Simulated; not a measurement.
Output of an unnamed-code run (abridged):

```
WARN basis.ecutwfc = 420 eV, the default
WARN dft: RAYON_NUM_THREADS=1 ignored (pool sized by the plan → 1); use --threads N
Pseudopotentials: kind: paw
Pseudopotential: La, paw, valence charge 11
Pseudopotential: Fe, paw, valence charge 16
Pseudopotential: Si, paw, valence charge 4
Crystal: 6 atoms, lattice volume = 119.554 Å³
Basis set: ecut = 420 eV, 2361 PW (Γ)
Bands: 42, of which v1, the nominal top of the filled ones, is band 31 counted from 1 (30 counted from 0)
Symmetry: 16 space group operations
Space group: P4/nmm (ITA 129), of the structure as read, at distance tolerance 4.9e-5 Å
Magnetic group: BNS 129.411 (UNI 1071), of the structure as read, at distance tolerance 4.9e-5 Å
k-points: 12 of 75
PAW frozen core: La, regenerated for the run's functional, and the local potential with it
PAW frozen core: Fe, regenerated for the run's functional, and the local potential with it
PAW frozen core: Si, regenerated for the run's functional, and the local potential with it
Initial density: superposition of atomic densities (chi_scale 0.1, normalization cell, long waves kept (reshape's long-wave potential 0.07 eV rms))
Starting moments: Σ|m| = 8 μB on 2 of 6 sites
Initial wavefunctions: pseudopotential atomic-orbital guess
Eigensolver: davidson
Functional: x = slater, c = lda
SCF iter   1: F=—  HF=-22219.884019 eV  |F-HF|=—  |Δ(HF+E_count)|=         —  Δρ=1.89e-1 (↑1.89e-1 ↓3.97e-2)  dr2=3.27e1  dr2_m=1.31e1  M=1.897 μB ∫|m|=4.432 μB  β_m=0.30  ethr=3.10e-3  ⟨swp⟩=5.4  Hψ=3943  notcnv=0
Mixer restart at iter 1: flushing history
all-band conjugate gradients solve this SCF's bands
preconditioner: auto → Kerker (q_TF=auto, 2.445 Å⁻¹)
spin=Collinear: Kerker preconditioning applied to the charge; magnetization (m = ρ↑ − ρ↓) channel mixes plain (no charge-response kernel on spin).
SCF iter   2: F=—  HF=-22210.854132 eV  |F-HF|=—  |Δ(HF+E_count)|=    9.03e0  Δρ=8.93e-2 (↑7.92e-2 ↓8.93e-2)  dr2=4.74e-1  dr2_m=7.64e0  M=2.222 μB ∫|m|=3.367 μB  β_m=0.38  ethr=3.10e-3  ⟨swp⟩=5.3  Hψ=3188  notcnv=0  defer=56
   [... lines left out ...]
SCF iter  11: F=—  HF=-22213.663985 eV  |F-HF|=—  |Δ(HF+E_count)|=   1.36e-7  Δρ=1.40e-5 (↑1.40e-5 ↓1.00e-5)  dr2=9.64e-7  dr2_m=8.09e-9  M=0.000 μB ∫|m|=0.000 μB  β_m=1.00  ethr=1.14e-9  ⟨swp⟩=2.4  Hψ=1820  notcnv=0  defer=44
SCF iter  12: F=—  HF=-22213.663986 eV  |F-HF|=—  |Δ(HF+E_count)|=   1.46e-7  Δρ=2.33e-6 (↑1.69e-6 ↓2.33e-6)  dr2=1.16e-8  dr2_m=1.02e-9  M=0.000 μB ∫|m|=0.000 μB  β_m=1.00  ethr=1.14e-9  ⟨swp⟩=2.0  Hψ=1311  notcnv=0  defer=44
SCF iter  13: F=—  HF=-22213.663986 eV  |F-HF|=—  |Δ(HF+E_count)|=  2.04e-10  Δρ=3.78e-7 (↑2.79e-7 ↓3.78e-7)  dr2=8.92e-10  dr2_m=2.73e-11  M=0.000 μB ∫|m|=0.000 μB  β_m=0.99  ethr=1.87e-11  ⟨swp⟩=2.2  Hψ=1728  notcnv=0  defer=44
SCF iter  14: F=-22213.663986 eV  HF=-22213.663986 eV  |F-HF|=3.09e-9  |Δ(HF+E_count)|=  4.91e-10  Δρ=6.13e-7 (↑6.00e-7 ↓6.13e-7)  dr2=3.13e-9  dr2_m=1.76e-12  M=0.000 μB ∫|m|=0.000 μB  ethr=1.44e-12  ⟨swp⟩=11.1  Hψ=4578  notcnv=0
SCF 1 converged in 14 iterations: F = -22213.663986 eV  dr2 = 3.13e-9
WARN: the starting moments were not kept: the SCF closed with an absolute magnetisation of 5.1e-6 μB, where they sum to 8 μB in size (2 sites) …
SCF converged after 14 iterations
Magnetization: 0.0000 μB (31.0000 up, 31.0000 down)
Absolute magnetization: 0.0000 μB (∫|ρ↑−ρ↓|, with the PAW one-centre terms)
Spin contamination: 0.0000 ħ² per cell (⟨S²⟩ above its minimum at these occupations)
Per-site moments (μB) at R_I (Å): [(6.599360781669246e-7, 1.2503677097761285), (6.599360781073338e-7, 1.2503677097761285), (-1.621810562686824e-7, 0.9739855379548567), (-1.6218105619208095e-7, 0.9739855379548567), (-1.1379843181519386e-7, [...]
Free energy (F): -22213.663986 eV
Harris-Foulkes:  -22213.663986 eV  (|F-HF|=3.09e-9)
Internal energy: -22213.443138 eV  (E = F + TS)
E sigma→0 (E₀):  -22213.553562 eV
Entropy (-TS):   -0.220847 eV (-36.808 meV/atom)
Fermi energy:    12.237298 eV
--- Per-component energies (eV) ---
  E_band       = -603.410445
  E_kinetic    = 1128.926958
  E_local      = -8728.734578  (includes V_loc(G=0)·N_el)
  E_nonlocal   = 814.792115
  E_hartree    = 3833.355058
  E_xc         = -620.710315
  E_vxc        = -676.202450  (∫ρ·V_xc dr)
  E_paw        = -14100.548204  (= ΣΔE_a)
  E_vpaw       = -808.907528  (= ΣTr[D̂ρ^β])
  E_aug_tail   = -0.001646  (compensation charges beyond the density's cutoff)
  E_ewald      = -4542.137913
  E_core_change = 1.615386  (= ΣΔE_core)
  E_smearing   = -0.220847  (= −TS)
  E_closure    = -0.000000  (closes the sum)
   [... lines left out ...]
--- Stress (GPa, compression-positive) ---
       -6.836990       0.000000       0.000000
        0.000000      -6.836990       0.000000
        0.000000       0.000000      -8.133663
  P = ⅓ Tr σ = -7.2692 GPa (-72.692 kbar)
  The stress holds the Pulay correction. Without it, at fixed plane waves, as pw.x and ABINIT print it: P = -7.2999 GPa
--- Band table (eV; the first three rows and the last of 24) ---
  k-point 0 ↑: bands = ["-73.3531", "-73.3437", "-39.9302", "-39.9302", "-39.8760", "-39.8760", "-39.7066", "-39.6945", "-19.9671", "-19.8885", "-4.0157", "-3.6265", "-3.6265", "-3.5269", "-3.4407", "-3.4407", "3.2017", "4.8588", "8.3814", "9.4438", [...]
  k-point 1 ↑: bands = ["-73.3531", "-73.3437", "-39.9302", "-39.9302", "-39.8760", "-39.8760", "-39.7066", "-39.6945", "-19.9642", "-19.8914", "-3.9411", "-3.6267", "-3.6267", "-3.6225", "-3.4405", "-3.4405", "3.4161", "4.7937", "8.2101", "8.8926", [...]
  k-point 2 ↑: bands = ["-73.3522", "-73.3446", "-39.9253", "-39.9250", "-39.8815", "-39.8811", "-39.7054", "-39.6956", "-19.9500", "-19.8862", "-3.9620", "-3.8435", "-3.6314", "-3.5905", "-3.4892", "-3.4391", "3.5751", "5.0255", "8.7825", "9.3889", [...]
  k-point 11 ↓: bands = ["-73.3488", "-73.3479", "-39.9364", "-39.9312", "-39.8765", "-39.8713", "-39.7009", "-39.6998", "-19.8812", "-19.8742", "-4.0267", "-4.0147", "-3.8378", "-3.7497", "-3.6519", "-3.5805", "4.7447", "4.9160", "7.8984", [...]
```

The structure:

```
CELL_PARAMETERS angstrom
      4.07667     0.00000     0.00000
      0.00000     4.07667     0.00000
      0.00000     0.00000     7.19373
ATOMIC_POSITIONS crystal
  La 0.50000 0.00000 0.68813
  La 0.00000 0.50000 0.31187
  Fe 0.00000 0.00000 0.00000
  Fe 0.50000 0.50000 0.00000
  Si 0.50000 0.00000 0.16567
  Si 0.00000 0.50000 0.83433
```
Moments meant for the start (each program seeds them in its own way; μB, in the order of the atoms La La Fe Fe Si Si): 0.0 0.0 4.0 4.0 0.0 0.0.

Question: Write an input that gives this output.

Answer: Other spellings and defaults could give the same log, and not every line can be read from it. The input that was run (DFT, LDA (PW92), plane waves, PAW files made with PBE):

Unnamed-code input:
```yaml
crystal:
  lattice:
    - [4.076667, 0.000000, 0.000000]
    - [0.000000, 4.076667, 0.000000]
    - [0.000000, 0.000000, 7.193734]
  atoms:
    - { symbol: La, position: [0.500000, 0.000000, 0.688130] }
    - { symbol: La, position: [0.000000, 0.500000, 0.311870] }
    - { symbol: Fe, position: [0.000000, 0.000000, 0.000000], spin: 4.0 }
    - { symbol: Fe, position: [0.500000, 0.500000, 0.000000], spin: 4.0 }
    - { symbol: Si, position: [0.500000, 0.000000, 0.165670] }
    - { symbol: Si, position: [0.000000, 0.500000, 0.834330] }
kpoints:
  mp_grid: { grid: [5, 5, 3] }
hamiltonian:
  xc: lda
  pseudopotentials: { paw: { folder: ./paw }, kind: paw }
magnetization:
  spin_polarized: true
scf:
  occupations: { method: gaussian, width: 0.02 Ry }
output:
  forces: true
  eigenvalues: true
  stress: true
```

The starting cell comes from a database of computed structures (which also holds hypothetical and non-ambient phases and stackings), without a prior relaxation at this level. Its lattice was rescaled by a random factor within 2.5 % of one. The starting moments vanished: the run ended non-magnetic, which need not be the lowest state. The program warned that a starting moment was not kept. With a pressure of about -7 GPa the cell is away from its equilibrium volume at this level. Forces in this geometry exceed 1 eV/Å. The unnamed code's pressure includes its estimate of the finite-basis (Pulay) stress.

The unnamed code is an electronic-structure program.
